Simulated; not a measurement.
**MoP, response to strain**

The reference is MoP (space group P-6m2, No. 187; a = 3.242 Å, c = 3.194 Å; relaxed with 0.1 eV smearing). Axes: x lies along a and z along c of the hexagonal cell.

Strains are applied to the cell and any free atomic positions relax; under biaxial strain the out-of-plane vector relaxes too; under stress the whole cell relaxes.

Calculations: PBE (plane waves to 420 eV, PAW, spin-orbit coupling left out).

Notes on the quantities. pressure: mean of the normal stresses, compression positive.

| case | pressure | shortest interatomic distance | space group |
|---|---|---|---|
| base | 0.0 GPa | 4.650 bohr | P-6m2 (No. 187) |
| biaxial strain −3.12 %, plane normal [001], relaxed out of plane | 8.4 GPa | [?] | P-6m2 (No. 187) |
| biaxial strain −1.54 %, plane normal [001], relaxed out of plane | 3.9 GPa | 4.628 bohr | P-6m2 (No. 187) |
| biaxial strain +4.94 %, plane normal [001], relaxed out of plane | -9.7 GPa | 4.728 bohr | P-6m2 (No. 187) |
| uniaxial strain ε_xx = −1.94 % | [?] | 4.619 bohr | Amm2 (No. 38) |
| uniaxial strain ε_xx = +3.03 % | -5.6 GPa | [?] | Amm2 (No. 38) |
| uniaxial strain ε_yy = +2.36 % | -4.5 GPa | 4.674 bohr | Amm2 (No. 38) |
| tensor shear ε_xz = +3.91 % | 1.8 GPa | 4.505 bohr | C2 (No. 5) |
| uniaxial stress, 5 GPa tension along x | – | 4.646 bohr | Amm2 (No. 38) |
| tensor shear ε_xz = +0.18 % | 0.0 GPa | 4.643 bohr | C2 (No. 5) |

What belongs in the blanks?


- biaxial strain −3.12 %, plane normal [001], relaxed out of plane, shortest interatomic distance: 4.609 bohr
- uniaxial strain ε_xx = −1.94 %, pressure: 4.2 GPa
- uniaxial strain ε_xx = +3.03 %, shortest interatomic distance: 4.671 bohr

Stability under load was not tested beyond the relaxation. All final runs are without spin polarisation. An odd electron count without spin: MoP.

The program is an electronic-structure code.
